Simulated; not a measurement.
A structure of (Al,Ga)2O3 alloy cell AlGa7O12 (corundum start) off equilibrium:

```xyz
60
Lattice="7.5420 4.3544 -0.0002 -2.5138 4.3541 0.0000 -0.0003 -0.0001 13.5547" Properties=species:S:1:pos:R:3 pbc="T T T"
Ga    -2.5589     4.3426    11.6230
Ga     2.5593     4.3689    11.5944
Ga    -0.0042     5.8034     2.5591
Ga    -0.0007     2.9047     7.0940
Al     5.0302     5.8056     2.4997
Ga     2.5149     7.2548     7.0863
Ga     7.5422     4.3494     4.8166
Ga     2.5137     4.3586     4.8243
Ga     2.5313     1.4760     9.3677
Ga    -0.0261     2.8889     0.3065
Ga     5.0112     5.7808     9.3853
Ga     5.0541     2.9142     0.3075
Ga     5.0035     8.6923     1.9582
Ga     2.5379     4.3690     1.9513
Ga     0.0010     5.8031     6.4685
Ga    -0.0020     2.9061    10.9961
Ga     5.0270     5.8085     6.4766
Al     2.5210     7.2566    11.0656
Ga     0.0010    -0.0078     8.7397
Ga     2.5133     4.3619     8.7425
Ga     2.5253     1.4559    13.2352
Ga    -0.0174     2.8776     4.1976
Al     5.0197     5.7989    13.2896
Ga     5.0453     2.9283     4.1788
O     -1.5245     2.9016     5.6408
O      3.5102     2.9084     5.6334
O      1.0068     4.3505    10.1659
O      0.9764     1.4411     1.1312
O      5.9728     4.2901    10.2127
O      3.5671     5.8067     1.1073
O      5.7948     4.2183     5.6314
O      0.7587     4.2183     5.6445
O      0.7497     1.3133    10.1831
O      5.7400     7.0756     1.1163
O      3.2448     5.7409    10.1989
O      3.2961     2.7783     1.1188
O      6.5472     5.7971     7.9187
O      1.5227     5.8068     7.9099
O      1.5250     2.9114    12.4199
O     -1.0090     4.3525     3.3800
O      4.0424     7.1864    12.4291
O      4.0893     4.4124     3.3413
O      4.2662     7.1248     7.9055
O      1.7629     2.7703     7.9219
O     -0.7789     4.2183    12.4317
O     -0.8387     1.3145     3.3509
O      4.3351     4.2632    12.4174
O      1.7620     5.6822     3.3705
O     -0.7610     4.4920     7.9081
O      4.2621     4.4906     7.9203
O      1.7659     5.9835    12.3900
O      1.7584     3.0409     3.3836
O     -0.8417     1.5630    12.4602
O      4.2905     7.3261     3.3352
O      0.7524     1.5834     5.6333
O      3.2775     5.9391     5.6422
O      3.3571     3.0473    10.2089
O      0.7685     4.4871     1.1168
O     -1.7553     3.0266    10.1704
O      5.7589     4.5355     1.1208
```

Calculation: PBE (plane waves to 420 eV, PAW). Spin–orbit coupling is left out. Its k-point mesh 3×4×2, Fermi–Dirac width 0.01 eV.

Task: What forces act on the atoms (eV/Å, in the order given), and what is the pressure?

Result: 
```tsv
atom	Fx	Fy	Fz
Ga1	0.062	0.006	0.012
Ga2	-0.054	0.003	0.099
Ga3	0.036	0.000	-0.099
Ga4	-0.029	-0.025	-0.025
Al5	-0.015	0.011	-0.114
Ga6	0.026	0.026	-0.058
Ga7	-0.036	-0.048	-0.081
Ga8	0.019	0.068	-0.099
Ga9	-0.024	-0.025	0.010
Ga10	0.015	0.017	-0.008
Ga11	0.038	0.029	-0.010
Ga12	-0.029	-0.005	0.052
Ga13	0.004	0.031	-0.085
Ga14	-0.022	-0.028	-0.043
Ga15	0.012	0.022	0.031
Ga16	-0.070	0.018	0.081
Ga17	-0.008	-0.025	0.030
Al18	0.023	-0.008	0.136
Ga19	-0.016	-0.062	0.092
Ga20	0.031	0.064	0.067
Ga21	-0.007	0.000	0.042
Ga22	0.000	0.036	-0.012
Al23	-0.033	0.001	0.057
Ga24	-0.015	-0.036	0.009
O25	0.008	-0.024	0.042
O26	-0.039	-0.027	0.023
O27	-0.081	0.020	-0.002
O28	0.069	0.033	-0.015
O29	0.045	0.084	-0.126
O30	-0.151	-0.020	-0.003
O31	-0.033	0.034	0.046
O32	0.005	0.027	-0.004
O33	0.100	0.014	-0.034
O34	0.112	0.118	0.017
O35	0.055	-0.035	-0.120
O36	-0.088	-0.043	-0.002
O37	0.043	0.018	-0.005
O38	-0.012	0.026	-0.028
O39	-0.004	0.008	0.000
O40	0.086	-0.011	0.019
O41	0.068	0.002	-0.060
O42	-0.032	-0.088	0.113
O43	-0.010	0.003	0.004
O44	-0.052	0.002	-0.018
O45	0.026	0.033	-0.012
O46	0.102	0.062	0.105
O47	-0.074	0.002	-0.033
O48	-0.049	0.006	0.023
O49	0.006	-0.025	0.017
O50	0.015	-0.033	-0.030
O51	-0.056	-0.109	0.040
O52	-0.066	-0.020	0.013
O53	0.115	0.033	-0.096
O54	-0.055	0.009	0.122
O55	0.066	0.009	0.045
O56	0.006	-0.015	0.003
O57	-0.118	-0.056	-0.121
O58	-0.012	-0.021	0.007
O59	0.028	-0.003	-0.008
O60	0.073	-0.088	-0.001
```

Pressure: 0.09 GPa.
